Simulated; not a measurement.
The parent structure is Li$_{2}$S in the anti-fluorite structure (space group Fm-3m, No. 225; a = 5.706 Å). Axes: x, y, z lie along the cube axes.

All numbers come from DFT with PBE, PAW potentials and a 420 eV plane-wave cutoff, without spin-orbit coupling.

Before the change:

* **Valley order**: X along ⟨100⟩ 3.39 eV; Γ 4.25 eV
* **Valence-band top at Γ**: 0.00, 0.00, 0.00 eV

Modification: uniaxial strain ε_zz = +2.00 %, all other strain components held at zero; the atoms relax in the strained cell.

Question: What happens to the valley order and valence-band top at Γ?

Answer: The valley order (the lowest conduction-band minima on the path, energy above the VBM, named in the base's zone) becomes X along [100] 3.36 eV; X along [001] 3.44 eV; Γ 4.12 eV (base: X along ⟨100⟩ 3.39 eV; Γ 4.25 eV); the valence-band top at Γ (three highest levels, from the VBM) changes from 0.00, 0.00, 0.00 eV to 0.00, 0.00, -0.07 eV.

The levels and masses belong to the bands next to the band gap. Stability against distortions was not tested.
